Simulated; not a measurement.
Start from CsSnI$_{3}$ in the cubic perovskite structure (space group Pm-3m, No. 221; a = 6.130 Å).

It is then changed as follows: every Cs is replaced by Na; the structure is relaxed again.

Levels (PAW, earlier PAW set): PBEsol (420 eV, no spin-orbit coupling); r2SCAN (500 eV, scalar-relativistic without spin-orbit coupling).

The geometry is relaxed with PBEsol.

```
Property          Result
---------------  -------
PBEsol band gap     zero
PBEsol pressure  0.0 GPa
```

With r2SCAN at the same geometry, the band gap goes from zero to 0.12 eV; the pressure goes from zero to 0.8 GPa.

Single points use the geometry relaxed with PBEsol. Their cutoffs differ, which shifts pressures a little. Spin-orbit coupling, missing from the scalar runs, can matter with I. Whether these cells are dynamically stable was not tested. As relaxed here, NaSnI3 is a hypothetical phase, not in the database extracts checked. The final runs are not spin-polarised. Many cubic perovskites are stable only at high temperature; tilts and polar distortions were not tested. A zero or small gap of NaSnI3 and CsSnI3 can be the functional's error rather than a property of the material.
